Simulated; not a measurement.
**GaSb (model structure, started from the WC type, P-6m2, No. 187, 2 atoms in the cell): lattice parameter a by level of theory**

No measured value is used here. Cell shape and volume were both relaxed, and the shape differs between levels: c is 3.549 Å in PBE, 3.634 Å in PBEsol and 3.522 Å in r²SCAN. Differences in a alone therefore don't show how much the cell shrinks or grows.

```csv
level (code),value (Å)
PBE,4.076
PBEsol,3.880
PBE-D3(BJ),[?]
r²SCAN,4.024
```

**Question.** Some entries are withheld; supply them.

**Answer.** 
- PBE-D3(BJ), value (Å): 3.884 (with c at 3.647 Å, longer than in PBE: the cell changes shape as well as volume)

The program's density-functional and Hartree–Fock values are scalar-relativistic unless marked +SOC, with PAW data made under PBE.

A model structure was made by putting elements into a prototype or built by hand; it is no filed structure, need not be a known phase, and can be a saddle point held by its symmetry.
